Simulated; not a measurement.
Output of an unnamed-code run (abridged):

```
WARN the atoms were moved onto the symmetric positions of the space group found under crystal.symmetry.tolerance 1.0e-5 (fractional …
WARN dft: RAYON_NUM_THREADS=1 ignored (pool sized by the plan → 1); use --threads N
Pseudopotentials: kind: paw
Pseudopotential: Te, paw, valence charge 16
Pseudopotential: Pb, paw, valence charge 14
Crystal: 16 atoms, lattice volume = 1471.903 Å³
Basis set: ecut = 420.4159175005146 eV, 28817 PW (Γ), exchange–correlation on 128×128×270 points (8 copies of the dense FFT grid, shifted against one another)
Bands: 144, of which v1, the nominal top of the filled ones, is band 120 counted from 1 (119 counted from 0)
Symmetry: 24 space group operations
Space group: P3m1 (ITA 156), of the structure as read, at distance tolerance 1.1e-4 Å
k-points: 4 of 16 (time reversal used)
Initial density: superposition of atomic densities (neutral atoms: chi_scale 0, normalization atom), corrected by the library's trained network
Initial wavefunctions: pseudopotential atomic-orbital guess
Eigensolver: davidson
Functional: x = pbe(κ = 0.804, μ = 0.2195149727645171), c = pbe(β = 0.06672455060314922)
SCF iter   1: F=—  HF=-151092.400160 eV  |F-HF|=—  |Δ(HF+E_count)|=         —  Δρ=4.05e-3  dr2=6.43e0  ethr=1.77e-3  ⟨swp⟩=7.5  Hψ=2445  notcnv=0  defer=9
all-band conjugate gradients solve this SCF's bands
preconditioner: auto → Resta (q_TF=auto, 2.017 Å⁻¹)
SCF iter   2: F=—  HF=-151098.987698 eV  |F-HF|=—  |Δ(HF+E_count)|=    6.59e0  S|Δr|=    0.00e0  Δρ=2.46e-2  dr2=2.25e2  ethr=1.77e-3  ⟨swp⟩=3.0  Hψ=770  notcnv=0  defer=82  recentre
preconditioner: auto → LDOS
SCF iter   3: F=—  HF=-151092.055917 eV  |F-HF|=—  |Δ(HF+E_count)|=    6.93e0  S|Δr|=    0.00e0  Δρ=2.18e-3  dr2=2.01e0  ethr=1.77e-3  ⟨swp⟩=3.0  Hψ=779  notcnv=0  defer=20
SCF iter   4: F=—  HF=-151091.935529 eV  |F-HF|=—  |Δ(HF+E_count)|=   1.20e-1  S|Δr|=   3.34e-6  Δρ=8.65e-4  dr2=3.25e-1  ethr=8.36e-4  ⟨swp⟩=1.0  Hψ=664  notcnv=0  defer=51
SCF iter   5: F=—  HF=-151091.916552 eV  |F-HF|=—  |Δ(HF+E_count)|=   1.90e-2  S|Δr|=   2.09e-4  Δρ=4.13e-4  dr2=2.90e-2  ethr=1.36e-4  ⟨swp⟩=2.0  Hψ=582  notcnv=0  defer=59
SCF iter   6: F=—  HF=-151091.914845 eV  |F-HF|=—  |Δ(HF+E_count)|=   1.66e-3  S|Δr|=   1.63e-3  Δρ=1.87e-4  dr2=8.76e-3  ethr=1.21e-5  ⟨swp⟩=2.0  Hψ=599  notcnv=0  defer=59
SCF iter   7: F=—  HF=-151091.914319 eV  |F-HF|=—  |Δ(HF+E_count)|=   5.55e-4  S|Δr|=   9.01e-4  Δρ=5.79e-5  dr2=2.55e-4  ethr=3.65e-6  ⟨swp⟩=2.0  Hψ=539  notcnv=0  defer=59
SCF iter   8: F=—  HF=-151091.914325 eV  |F-HF|=—  |Δ(HF+E_count)|=   1.22e-6  S|Δr|=   1.60e-4  Δρ=2.12e-5  dr2=9.60e-5  ethr=1.06e-7  ⟨swp⟩=2.0  Hψ=646  notcnv=0  defer=59
SCF iter   9: F=—  HF=-151091.914540 eV  |F-HF|=—  |Δ(HF+E_count)|=   2.16e-4  S|Δr|=   1.63e-5  Δρ=1.30e-5  dr2=4.87e-5  ethr=4.00e-8  ⟨swp⟩=1.0  Hψ=576  notcnv=0  defer=75
SCF iter  10: F=—  HF=-151091.914537 eV  |F-HF|=—  |Δ(HF+E_count)|=   2.41e-6  S|Δr|=   4.39e-5  Δρ=2.29e-6  dr2=6.34e-7  ethr=2.03e-8  ⟨swp⟩=2.0  Hψ=540  notcnv=0  defer=75
SCF iter  11: F=-151091.914536 eV  HF=-151091.914537 eV  |F-HF|=5.48e-8  |Δ(HF+E_count)|=   6.12e-8  S|Δr|=   3.17e-6  Δρ=7.94e-7  dr2=6.67e-8  ethr=4.17e-11  ⟨swp⟩=14.0  Hψ=3215  notcnv=0
Mixer restart at iter 11: flushing history
SCF iter  12: F=—  HF=-151091.914563 eV  |F-HF|=—  |Δ(HF+E_count)|=         —  Δρ=1.47e-7  dr2=1.79e-9  ethr=2.78e-11  ⟨swp⟩=2.0  Hψ=549  notcnv=0
SCF iter  13: F=-151091.914563 eV  HF=-151091.914563 eV  |F-HF|=2.65e-9  |Δ(HF+E_count)|=   2.82e-9  S|Δr|=  1.15e-10  Δρ=6.83e-8  dr2=1.66e-10  ethr=1.00e-12  ⟨swp⟩=5.0  Hψ=1362  notcnv=0
SCF 1 converged in 13 iterations: F = -151091.914563 eV  dr2 = 1.66e-10
SCF converged after 13 iterations
Stability not checked (fill_not_monotonic)
Free energy (F): -151091.914563 eV
F+E_penalty+E_count: -151091.914563 eV  (lagrangian_ev)
Harris-Foulkes:  -151091.914563 eV  (|F-HF|=2.65e-9)
Internal energy: -151091.914563 eV  (E = F + TS)
E sigma→0 (E₀):  -151091.914563 eV
Fermi energy:    0.600498 eV
Smearing:        width narrowed from 0.0503 eV (input) to 0.0378 eV after iteration 11, whose occupations did not sum to the number of electrons (Fermi level …
Step filling:    the computed levels leave a gap of 0.2942 eV = 7.8 smearing widths
--- Per-component energies (eV) ---
  E_band       = -4523.607708
  E_kinetic    = 3724.513035
  E_local      = -108826.435937  (includes V_loc(G=0)·N_el)
  E_nonlocal   = 315.429624
  E_hartree    = 53922.384634
  E_xc         = -2744.878781
  E_vxc        = -1870.735149  (∫ρ·V_xc dr)
  E_paw        = -120539.259913  (= ΣΔE_a)
  E_vpaw       = -5711.147891  (= ΣTr[D̂ρ^β])
  E_aug_tail   = -0.001203  (compensation charges beyond the density's cutoff)
  E_ewald      = 23056.333978
  E_smearing   = 0.000000  (= −TS)
  E_closure    = 0.000000  (closes the sum)
  E_count      = -0.000000  (occupations off the electron count; not in F)
  Σ components = -151091.914563   (vs F -151091.914563, Δ=0.00e0)
--- Forces (eV/Å), atoms counted from 1 ---
  atom   1  Te    -0.00000000     0.00000000     1.18839684
  atom   2  Te    -0.00000000     0.00000000     1.18839684
  atom   3  Te    -0.00000000     0.00000000     1.18839684
  atom   4  Te    -0.00000000     0.00000000     1.18839684
  atom   5  Te     0.00000000    -0.00000000     1.51450148
  atom   6  Te     0.00000000    -0.00000000     1.51450148
  atom   7  Te     0.00000000    -0.00000000     1.51450148
  atom   8  Te     0.00000000    -0.00000000     1.51450148
  atom   9  Pb     0.00000000    -0.00000000    -1.79049569
  atom  10  Pb     0.00000000    -0.00000000    -1.79049569
  atom  11  Pb     0.00000000    -0.00000000    -1.79049569
  atom  12  Pb     0.00000000    -0.00000000    -1.79049569
  atom  13  Pb    -0.00000000     0.00000000    -0.91240289
  atom  14  Pb     0.00000000     0.00000000    -0.91240289
  atom  15  Pb     0.00000000     0.00000000    -0.91240289
  atom  16  Pb     0.00000000     0.00000000    -0.91240289
  max |Σ_I F_I| component: 1.08e-6 eV/Å
--- Stress (GPa, compression-positive) ---
       -1.223659       0.000000      -0.000000
        0.000000      -1.223659       0.000000
       -0.000000       0.000000      -1.240977
  P = ⅓ Tr σ = -1.2294 GPa (-12.294 kbar)
  The stress holds the Pulay correction. Without it, at fixed plane waves, as pw.x and ABINIT print it: P = -1.2374 GPa
--- Band table (eV) ---
  k-point 0: bands = ["-36.5242", "-36.5242", "-36.5242", "-36.5242", "-36.5242", "-36.5238", "-36.5238", "-36.5238", "-36.5178", "-36.5178", "-36.5178", "-36.5176", "-36.5176", "-36.5176", "-36.5176", "-36.5176", "-36.5143", "-36.5140", "-36.5140", [...]
  k-point 1: bands = ["-36.5242", "-36.5242", "-36.5242", "-36.5242", "-36.5242", "-36.5238", "-36.5238", "-36.5238", "-36.5177", "-36.5177", "-36.5177", "-36.5177", "-36.5177", "-36.5176", "-36.5176", "-36.5176", "-36.5142", "-36.5141", "-36.5140", [...]
  k-point 2: bands = ["-36.5242", "-36.5242", "-36.5241", "-36.5241", "-36.5240", "-36.5240", "-36.5239", "-36.5239", "-36.5177", "-36.5177", "-36.5177", "-36.5177", "-36.5177", "-36.5177", "-36.5176", "-36.5176", "-36.5142", "-36.5142", "-36.5140", [...]
  k-point 3: bands = ["-36.5242", "-36.5242", "-36.5242", "-36.5241", "-36.5240", "-36.5239", "-36.5239", "-36.5239", "-36.5177", "-36.5177", "-36.5177", "-36.5177", "-36.5177", "-36.5176", "-36.5176", "-36.5176", "-36.5142", "-36.5141", "-36.5141", [...]
```

The structure:

```
CELL_PARAMETERS angstrom
      9.31459     0.00000     0.00000
      4.65730     8.06667     0.00000
      0.00000     0.00000    19.58940
ATOMIC_POSITIONS crystal
  Te 0.80045 0.80045 0.35734
  Te 0.30045 0.30045 0.35734
  Te 0.80045 0.30045 0.35734
  Te 0.30045 0.80045 0.35734
  Te 0.46712 0.46712 0.54756
  Te 0.96712 0.96712 0.54756
  Te 0.46712 0.96712 0.54756
  Te 0.96712 0.46712 0.54756
  Pb 0.63378 0.63378 0.45244
  Pb 0.13378 0.13378 0.45244
  Pb 0.63378 0.13378 0.45244
  Pb 0.13378 0.63378 0.45244
  Pb 0.30045 0.30045 0.64266
  Pb 0.80045 0.80045 0.64266
  Pb 0.30045 0.80045 0.64266
  Pb 0.80045 0.30045 0.64266
```

What input produced this log?

Other spellings and defaults could give the same log, and not every line can be read from it. The input that was run (DFT, PBE, plane waves, default PAW files):

Unnamed-code input:
```yaml
# PbTe
crystal:
  lattice:
    - [9.31458900, 0.00000000, 0.00000000]
    - [4.65729500, 8.06667100, 0.00000000]
    - [0.00000000, 0.00000000, 19.58940000]
  atoms:
    - { symbol: Te, position_ang: [11.18378058, 6.45695874, 6.99999784] }
    - { symbol: Te, position_ang: [4.19783858, 2.42362324, 6.99999784] }
    - { symbol: Te, position_ang: [8.85513308, 2.42362324, 6.99999784] }
    - { symbol: Te, position_ang: [6.52648608, 6.45695874, 6.99999784] }
    - { symbol: Te, position_ang: [6.52649057, 3.76807109, 10.72629351] }
    - { symbol: Te, position_ang: [13.51243257, 7.80140659, 10.72629351] }
    - { symbol: Te, position_ang: [8.85513807, 7.80140659, 10.72629351] }
    - { symbol: Te, position_ang: [11.18378507, 3.76807109, 10.72629351] }
    - { symbol: Pb, position_ang: [8.85514256, 5.11251895, 8.86310649] }
    - { symbol: Pb, position_ang: [1.86920056, 1.07918345, 8.86310649] }
    - { symbol: Pb, position_ang: [6.52649506, 1.07918345, 8.86310649] }
    - { symbol: Pb, position_ang: [4.19784806, 5.11251895, 8.86310649] }
    - { symbol: Pb, position_ang: [4.19783858, 2.42362324, 12.58940216] }
    - { symbol: Pb, position_ang: [11.18378058, 6.45695874, 12.58940216] }
    - { symbol: Pb, position_ang: [6.52648608, 6.45695874, 12.58940216] }
    - { symbol: Pb, position_ang: [8.85513308, 2.42362324, 12.58940216] }
basis:
  ecutwfc: 30.9 Ry
kpoints:
  mp_grid:
    grid: [4, 4, 1]
hamiltonian:
  xc: pbe
  pseudopotentials:
    kind: paw
scf:
  occupations:
    method: cold
    width: 0.0037 Ry
output:
  forces: true
  eigenvalues: true
  stress: true
```

The starting cell comes from a database of published, mostly measured structures (it also holds non-ambient and calculated ones), without a prior relaxation at this level. The slab is cut from that crystal, and its faces are unrelaxed. Its lattice was rescaled in the plane by a random factor within 2.5 % of one. Spin-orbit coupling is off. Spin polarisation is off, though cut faces can carry moments; a gap of a slab can lie between surface states. The two faces of this cut differ, and no dipole correction was used. Forces in this geometry exceed 1 eV/Å.

The unnamed code is a first-principles code.
